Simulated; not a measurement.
Worked example: self-consistent single point of TiAu₄ (P1, 5 atoms in the cell) in the unnamed code.

Method of the run: PBEsol with spin-orbit coupling, PAW files made with PBE (plane waves; the unnamed code).

```
CELL_PARAMETERS angstrom
     -3.27483     3.27483     1.98183
      3.27483    -3.27483     1.98183
      3.27483     3.27483    -1.98183
ATOMIC_POSITIONS crystal
  Ti 0.00165 0.00838 0.00351
  Au 0.77043 0.58874 0.38596
  Au 0.20975 0.39311 0.59471
  Au 0.61094 0.21606 0.82646
  Au 0.40723 0.79371 0.18935
```

Reference input (self-consistent single point, DFT, PBEsol, plane waves, PAW files made with PBE): basis.ecutwfc = 420 eV; kpoints.mp_grid.grid = 5 5 4; hamiltonian.xc = pbesol; hamiltonian.pseudopotentials = {kind: paw} (the program's default PAW files); scf.occupations.method = gaussian; scf.occupations.width = 0.272 eV. This run's input differs from it in these lines:

Unnamed-code input:
```diff
@@ -17,3 +17,6 @@
   xc: pbesol
-  pseudopotentials: { paw: { folder: ./paw }, kind: paw }
+  pseudopotentials: { paw: { folder: ./paw }, kind: paw_fr }
+magnetization:
+  noncollinear: true
+  spin_orbit: true
 scf:
```

Log, with long lists cut:

```
SCF iter   1: F=—  HF=-54681.228790 eV  |F-HF|=—  |Δ(HF+E_count)|=         —  Δρ=4.75e-1  dr2=3.77e2  dr2_m=0.00e0 (ungated)  ethr=3.10e-3  |M|=0.00e0 ∫|m|=0.00e0 μB  |m|>n=0.0e0 m-floor=0.0e0 τ_xc=0.0e0  β_m=0.30  ⟨swp⟩=6.3  Hψ=24385  notcnv=0  defer=2
all-band conjugate gradients solve this SCF's bands
preconditioner: auto → Kerker (q_TF=auto, 2.744 Å⁻¹)
spin=Noncollinear: Kerker preconditioning applied to the charge; magnetization (m_x, m_y, m_z) channels mix plain (no charge-response kernel on spin).
   [... lines left out ...]
SCF iter  11: F=—  HF=-54658.276867 eV  |F-HF|=—  |Δ(HF+E_count)|=   1.57e-4  Δρ=9.08e-6  dr2=6.44e-8  dr2_m=0.00e0 (ungated)  ethr=1.14e-10  |M|=0.00e0 ∫|m|=0.00e0 μB  |m|>n=0.0e0 m-floor=0.0e0 τ_xc=0.0e0  β_m=0.92  ⟨swp⟩=10.3  Hψ=27643  notcnv=0
SCF iter  12: F=-54658.276867 eV  HF=-54658.276867 eV  |F-HF|=6.11e-9  |Δ(HF+E_count)|=   1.12e-8  Δρ=2.94e-6  dr2=9.37e-9  dr2_m=0.00e0 (ungated)  ethr=7.32e-11  |M|=0.00e0 ∫|m|=0.00e0 μB  |m|>n=0.0e0 m-floor=0.0e0 τ_xc=0.0e0  ⟨swp⟩=2.0  Hψ=15042  notcnv=0
SCF 1 converged in 12 iterations: F = -54658.276867 eV  dr2 = 9.37e-9
Magnetization: |M| = 0.0000 μB,  M = (+0.0000, +0.0000, +0.0000) μB
Absolute magnetization: 0.0000 μB (∫|m|)
  site 0: m = (+0.0000, +0.0000, +0.0000) μB, |m| = 0.0000 μB  (R = 1.13 Å)
  site 1: m = (+0.0000, +0.0000, +0.0000) μB, |m| = 0.0000 μB  (R = 1.13 Å)
  site 2: m = (+0.0000, +0.0000, +0.0000) μB, |m| = 0.0000 μB  (R = 1.13 Å)
  site 3: m = (+0.0000, +0.0000, +0.0000) μB, |m| = 0.0000 μB  (R = 1.14 Å)
  site 4: m = (+0.0000, +0.0000, +0.0000) μB, |m| = 0.0000 μB  (R = 1.14 Å)
Free energy (F): -54658.276867 eV
Internal energy: -54658.190967 eV  (E = F + TS)
E sigma→0 (E₀):  -54658.233917 eV
Entropy (-TS):   -0.085901 eV (-17.180 meV/atom)
Fermi energy:    19.643756 eV
--- Forces (eV/Å), atoms counted from 1 ---
   [... lines left out ...]
  atom   5  Au     0.31458678    -0.37866036    -0.15776035
--- Stress (GPa, compression-positive) ---
       -4.570065       0.013895      -0.547737
        0.013894      -4.658260       0.146006
       -0.547737       0.146006      -4.322723
  P = ⅓ Tr σ = -4.5170 GPa (-45.170 kbar)
  The stress holds the Pulay correction. Without it, at fixed plane waves, as pw.x and ABINIT print it: P = -4.7666 GPa
```

The run converged in 12 iterations. Against the reference run the pressure goes from -3.26 to -4.52 GPa and the largest force goes from 0.903 to 0.875 eV/Å.

The starting cell comes from a database of computed structures (which also holds hypothetical and non-ambient phases and stackings), without a prior relaxation at this level. Its atoms were displaced at random from the sites of space group no. 87. With a pressure of about -5 GPa the cell is away from its equilibrium volume at this level. The unnamed code's pressure includes its estimate of the finite-basis (Pulay) stress.

Cost on one core of a shared machine: roughly 3 min.
